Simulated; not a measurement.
## Element substitutions in MgB2

Take MgB2 (space group P6/mmm, No. 191; a = 3.0632 Å, c = 3.4998 Å) as the base.

Each row replaces one element on all its sites; cell and atoms are relaxed.

Level of theory: PBEsol (PAW; 420 eV plane waves; spin-orbit coupling left out).

Candidates:
(a) Mg → Ca
(b) Mg → Na
(c) B → Be

Base values:

The lattice parameter a is 3.063 Å.

**Question.** Order them by lattice parameter a, lowest first.

**Answer.** (b) Mg → Na (3.023 Å), (a) Mg → Ca (3.198 Å), (c) B → Be (3.934 Å)

Stability against distortions was not tested. As relaxed here, NaB2 and MgBe2 are hypothetical phases, not in the database extracts checked. For CaB2 in this form, whether it has been made was not checked. The final runs are not spin-polarised. An odd electron count without spin: NaB2. NaB2 and MgBe2 kept the parent's space group and atomic sites on relaxing, but their c/a ratios moved far from the parent's: up in NaB2, down in MgBe2.
